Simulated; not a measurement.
Take CdSe in the zinc blende structure (space group F-43m, No. 216; a = 6.0816 Å) as the base. Axes: x, y, z lie along the cube axes.

All numbers come from plane-wave PAW DFT at the PBEsol level (unnamed code 420 eV), scalar-relativistic without spin-orbit coupling.

Before the change:

The valence-band top at Γ is 0.00, 0.00, 0.00 eV and the pressure comes out as 0.0 kbar.

Now apply this change: a pure shear with ε_xy = ε_yx = 0.0114, atoms relaxed at fixed cell.

Problem. What happens to the valence-band top at Γ, energy relative to the base and pressure?

Solution. The valence-band top at Γ (three highest levels, from the VBM) changes from 0.00, 0.00, 0.00 eV to 0.00, -0.06, -0.10 eV; the energy goes up by 1.0 meV/atom; the pressure (mean of the normal stresses, compression positive) stays 0.0 kbar.

The levels and masses belong to the bands next to the band gap. The cells carry an imposed strain or load. No phonon test of stability was made.
